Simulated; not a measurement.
The starting structures come from a database of crystals and need not be the phases stable at ambient conditions.

**Evanescent states of BiIO (P4/nmm, 6 atoms a cell, 24.4 Å³ an atom) along the normal of (100)**

Computed with r2SCAN (plane waves, PAW).

The gap is the functional's own. No spin-orbit coupling. Mid-gap values are those at the computed energy nearest the middle.

Energies count from the valence-band top; κ is the least over a 8×4 mesh across the current.

```
E (eV)  κ (1/Å)  where
------  -------  -----
0.06      0.060  off Γ
0.17      0.102  off Γ
0.28      0.129  off Γ
0.39      0.149  off Γ
0.49      0.166  off Γ
0.60      0.180  off Γ
0.71      0.184  off Γ
0.82      0.182  off Γ
0.94      0.179  off Γ
1.04      0.175  off Γ
1.16      0.170  off Γ
1.26      0.163  off Γ
1.38      0.154  off Γ
1.49      0.143  off Γ
1.59      0.129  off Γ
1.71      0.112  off Γ
1.81      0.089  off Γ
1.93      0.052  off Γ
```

How thick must the barrier be to attenuate the transmission by 10^8 when the electrodes' Fermi level lies at 0.39 eV, and what attenuation does that film give at 0.17 eV?

d = 8 ln 10 / (2 × 0.149) = 61.8 Å. At 0.17 eV it gives 8 × 0.102/0.149 = 5.5 decades.
